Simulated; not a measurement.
A periodic model of molten Bi20Te30: The frame is taken from the liquid, at a set temperature of 1150 K (mean kinetic temperature of the stretch 1232 K), run with the CHGNet potential and a short-range wall. The volume is set by the preparation, not predicted. It is a model cell: composition and starting density were chosen by hand, and all elements were melted together. Levels lie close to the Fermi energy in this frame, and no moments were tried. The stretch lasted under a few ps.

```xyz
50
Lattice="11.9230 0.0000 0.0000 0.0000 11.9230 0.0000 0.0000 0.0000 11.9230" Properties=species:S:1:pos:R:3 pbc="T T T"
Bi     9.9927     1.9217     7.2277
Bi     3.9908     6.1226     5.1735
Bi     8.6286     3.2383     1.2500
Bi     4.0987    10.3529     4.9882
Bi     8.3222    10.1356     5.2890
Bi    10.4667     0.1431     9.5488
Bi     4.7687     8.7575     0.9253
Bi     7.9416     3.6500     9.8479
Bi    10.6941     6.5729     9.2371
Bi     6.5261     1.1704     0.9948
Bi     2.4861     1.2903     7.9651
Bi     4.8235    11.6442    10.7671
Bi     1.6059     6.0268     2.3900
Bi     9.2369    10.0187    11.8139
Bi    10.5984     5.5811     6.0468
Bi     1.9872     5.2205     7.6969
Bi     7.4822     1.0336     4.2161
Bi     0.7488     9.5900     9.2097
Bi     8.3181     7.3337     4.6978
Bi     3.5055     2.2826     0.9193
Te     4.3681     3.5393     4.0193
Te     5.1565     3.1875    10.3914
Te     2.1518     0.6708     3.0180
Te     4.6549     1.1443     5.6188
Te     5.8331     5.8398     2.6360
Te     7.8368     4.0938     5.7068
Te     0.4230     7.9414     6.6486
Te     1.3273     0.7057    10.7174
Te    10.4520     0.7055     0.5409
Te    10.2381     0.8146     4.6098
Te     3.7965    10.1047     8.0921
Te     2.2373    10.5346     0.3743
Te     6.4205     9.2498    10.6167
Te     0.7732    10.8686     6.3183
Te     7.7448     6.2554     8.7037
Te    11.7651     8.3002     0.2512
Te    10.9813     3.7374     9.6464
Te     2.6547     5.4450    11.5230
Te     7.5887     0.0844     8.6453
Te     6.4196    10.1286     2.5856
Te     8.3500     6.2053    11.8051
Te     6.3854     8.3331     6.6484
Te     0.7132     3.0517     5.9961
Te     0.5637     3.1064     2.1143
Te     3.7097     7.4271     9.3766
Te     2.4257     8.4751     3.5538
Te    10.4777     5.3160     3.0230
Te    10.4591     9.0782     3.0286
Te     4.4995     4.1766     7.2796
Te     9.5281     9.7406     8.3808
```

Method: PBE-D3(BJ), scalar-relativistic without spin-orbit coupling, PAW (unnamed code default set, large-core Te) (plane waves to 420 eV). Sampling: one k-point at (1/4, 1/4, 1/4); Fermi-Dirac width 0.1 eV; no spin polarisation. One k-point is coarse where levels lie close to the Fermi energy, as here: forces can move by some tenths of an eV/Å on a denser mesh.

Task: What static pressure (without the ions' kinetic part) does the frame have on this sampling and cutoff?

Result: 1.87 GPa

Task: List the forces that the calculation returns.

Result: 
```tsv
atom	Fx	Fy	Fz
Bi1	-0.46	1.27	-0.47
Bi2	-0.13	1.68	-0.19
Bi3	0.39	0.42	-0.12
Bi4	0.56	-0.56	0.00
Bi5	0.57	1.76	0.56
Bi6	0.59	0.88	0.90
Bi7	-1.49	-2.12	0.16
Bi8	0.45	-0.89	0.54
Bi9	0.05	0.33	0.46
Bi10	-0.53	-0.11	0.12
Bi11	-0.08	-0.18	-0.71
Bi12	-0.24	0.66	-0.58
Bi13	-0.31	-0.73	-0.74
Bi14	-0.23	-0.85	0.88
Bi15	-0.64	-0.44	-0.29
Bi16	-1.13	0.68	0.70
Bi17	-0.87	1.12	-0.36
Bi18	0.96	-0.45	0.17
Bi19	0.19	-1.94	-1.24
Bi20	0.08	0.55	0.36
Te21	0.10	-0.49	-1.64
Te22	-0.81	-0.19	-0.30
Te23	-0.31	-0.14	0.21
Te24	0.13	0.28	1.07
Te25	0.28	0.12	-0.28
Te26	0.21	-0.41	0.26
Te27	0.29	0.06	-0.12
Te28	0.47	1.34	-0.59
Te29	-0.35	0.73	1.18
Te30	1.28	-0.58	-1.10
Te31	-0.17	0.17	0.15
Te32	0.45	-1.03	0.57
Te33	0.81	-0.55	-0.49
Te34	0.30	0.96	0.12
Te35	-0.48	0.67	-0.55
Te36	-0.02	-0.06	-0.08
Te37	0.90	-0.24	0.39
Te38	0.23	0.09	-0.06
Te39	-0.84	0.97	-0.26
Te40	0.80	0.99	1.13
Te41	-0.11	-0.09	0.27
Te42	-1.02	-0.04	0.43
Te43	0.08	-0.30	0.02
Te44	-0.29	-0.61	0.27
Te45	-0.63	-0.23	0.28
Te46	-0.42	0.47	-0.24
Te47	0.34	0.02	-0.47
Te48	-0.24	0.08	-0.46
Te49	1.69	-1.08	1.06
Te50	-0.42	-1.99	-0.96
```
(forces in eV/Å)
